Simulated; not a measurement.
Band offset of CdSe/MgTe (11-20) on CdSe by the potential line-up, from a (11-20) superlattice of 7 layers of CdSe and 7 of MgTe (both in the wurtzite type), in-plane lattice that of CdSe; the cell holds Cd14Se14Mg14Te14 (MgTe held in this type, which need not be the stable form). Offsets are the edge of MgTe less that of CdSe.

Calculation: PBE (plane waves to 420 eV, PAW). No spin–orbit coupling; with elements this heavy it can move edges by tenths of an eV. Its k-point mesh 3×4×1, Fermi–Dirac width 0.01 eV.

```json
[
 {"quantity (eV)": "valence edge over the bulk's mean potential (PBE)", "CdSe": "0.344", "MgTe": "0.003"},
 {"quantity (eV)": "conduction edge over the same (PBE)", "CdSe": "0.887", "MgTe": "2.312"}
]
```

In the superlattice the mean electrostatic potential energy in MgTe lies +0.516 eV against that in CdSe (PBE).

Work out the offsets and the type of alignment.

Valence: 0.003 − (0.344) + (+0.516) = +0.175 eV. Conduction: 2.312 − (0.887) + (+0.516) = +1.941 eV. The junction is type II (staggered).
